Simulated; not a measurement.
Arrangements of (Al,Si)(P,Si) (zinc blende start, 32 atoms, Al 0.500, Si 0.500, P 0.500, Si 0.500; order is counted within each sublattice, between nearest sites of the same sublattice: 0 is as in a random mix for that shell only, negative favours unlike neighbours; against end members of that type):

A. P1 cell, first-shell order 0.00
B. P1 cell, first-shell order -0.12
C. P1 cell, first-shell order -0.33
D. P1 cell, first-shell order -0.08

All values below come from PBE (plane waves to 420 eV, PAW). No spin–orbit coupling; PBE gaps are too small against experiment.

Order them by mixing enthalpy, lowest first.

B (308), C (408), D (431), A (517), in meV per pair of sites (two atoms)

The enthalpy doesn't follow the first-shell order alone: C has the most negative order but not the lowest enthalpy. The bonds between the two sublattices, which this order doesn't count, matter too.
